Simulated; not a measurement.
A structure of (Bi,Sb)2O2Se alloy cell BiO2SbSe (Bi2O2Se type start) off equilibrium:

```xyz
20
Lattice="1.9388 -1.8704 -6.4300 0.0000 -7.6431 0.0524 -7.7554 0.0000 0.0000" Properties=species:S:1:pos:R:3 pbc="T T T"
Sb    -1.9388    -5.6624    -2.0405
Sb    -5.8165    -5.6624    -2.0405
Bi    -1.9388    -1.8869    -1.7924
Bi    -5.8165    -1.8869    -1.7924
Sb     0.0000    -7.6726    -4.3108
Sb    -3.8777    -7.6726    -4.3108
Bi     0.0000    -3.8050    -4.6114
Bi    -3.8777    -3.8050    -4.6114
Se    -3.8777    -3.5633    -0.0524
Se     0.0000    -3.5633    -0.0524
Se    -3.8777    -0.2582     0.0786
Se     0.0000    -0.2582     0.0786
O      0.0000    -5.7971    -3.0972
O     -3.8777    -5.7971    -3.0972
O      0.0000    -1.7989    -3.2483
O     -3.8777    -1.7989    -3.2483
O     -1.9388    -3.8930    -3.1555
O     -5.8165    -3.8930    -3.1555
O     -1.9388    -7.5379    -3.2541
O     -5.8165    -7.5379    -3.2541
```

Calculation: PBE (plane waves to 420 eV, PAW). Spin–orbit coupling is left out. Its k-point mesh 4×3×3, Fermi–Dirac width 0.01 eV.

What forces act on the atoms (eV/Å, in the order given), and what is the pressure?


| atom | Fx | Fy | Fz |
|---|---|---|---|
| Sb1 | 0.000 | 0.182 | 0.088 |
| Sb2 | 0.000 | 0.182 | 0.088 |
| Bi3 | 0.000 | -0.329 | 0.277 |
| Bi4 | 0.000 | -0.329 | 0.277 |
| Sb5 | 0.000 | -0.182 | -0.088 |
| Sb6 | 0.000 | -0.182 | -0.088 |
| Bi7 | 0.000 | 0.329 | -0.277 |
| Bi8 | 0.000 | 0.329 | -0.277 |
| Se9 | 0.000 | -0.729 | -0.209 |
| Se10 | 0.000 | -0.729 | -0.209 |
| Se11 | 0.000 | 0.729 | 0.209 |
| Se12 | 0.000 | 0.729 | 0.209 |
| O13 | 0.000 | -0.385 | 0.091 |
| O14 | 0.000 | -0.385 | 0.091 |
| O15 | 0.000 | 0.292 | -0.197 |
| O16 | 0.000 | 0.292 | -0.197 |
| O17 | 0.000 | -0.292 | 0.197 |
| O18 | 0.000 | -0.292 | 0.197 |
| O19 | 0.000 | 0.385 | -0.091 |
| O20 | 0.000 | 0.385 | -0.091 |

Pressure: 0.55 GPa.
